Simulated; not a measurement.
**A computed series for Mg2Si: pressure series**

The reference is Mg$_{2}$Si (space group Fm-3m, No. 225).

```cif
data_Mg8Si4
_chemical_formula_sum 'Si4 Mg8'
_space_group_name_H-M_alt 'Fm-3m'
_space_group_IT_number 225
_space_group_name_Hall '-F 4 2 3'
_cell_length_a 6.33789
_cell_length_b 6.33789
_cell_length_c 6.33789
_cell_angle_alpha 90.000
_cell_angle_beta 90.000
_cell_angle_gamma 90.000
loop_
_atom_site_label
_atom_site_type_symbol
_atom_site_symmetry_multiplicity
_atom_site_Wyckoff_symbol
_atom_site_fract_x
_atom_site_fract_y
_atom_site_fract_z
_atom_site_occupancy
Si1 Si 4 a 0.00000 0.00000 0.00000 1
Mg1 Mg 8 c 0.25000 0.25000 0.25000 1
```
(The calculation used a cell of 3 atoms; values per cell refer to that cell.)

Cell and atoms are relaxed at each pressure.

Level of theory: r2SCAN (plane waves to 500 eV, PAW, without spin-orbit coupling).

Two rows of this table had their results exchanged by mistake.

```tsv
pressure	volume per atom (Å³)	shortest distance (Å)	band gap
pressure −2 GPa	20.52	2.714	0.41 eV
pressure −1 GPa	21.60	2.761	0.47 eV
pressure 0.9 GPa	20.90	2.731	0.43 eV
pressure 2.1 GPa	22.02	2.779	0.49 eV
pressure 4.5 GPa	19.83	2.683	0.37 eV
pressure 9 GPa	18.78	2.635	0.29 eV
pressure 15 GPa	17.71	2.584	0.20 eV
pressure 22.5 GPa	16.67	2.532	0.10 eV
pressure 30 GPa	15.84	2.490	zero
```

**Question.** Which two?

**Answer.** The rows for pressure −2 GPa and pressure 2.1 GPa: the volume has to fall steadily with pressure, so 22.02 Å³ belongs to pressure −2 GPa and 20.52 Å³ to pressure 2.1 GPa.

Load acts through the strain it causes; cell and atoms are relaxed under it. Stability against distortions was not tested. Competing high-pressure phases were not computed. All final runs are without spin polarisation. Gaps under 0.05 eV, about the width of the smearing, are given as zero. The zero or small gap of Mg2Si under pressure 9 GPa, Mg2Si under pressure 15 GPa, Mg2Si under pressure 22.5 GPa and Mg2Si under pressure 30 GPa can change with the level of theory.

The program is a code for electronic structure.
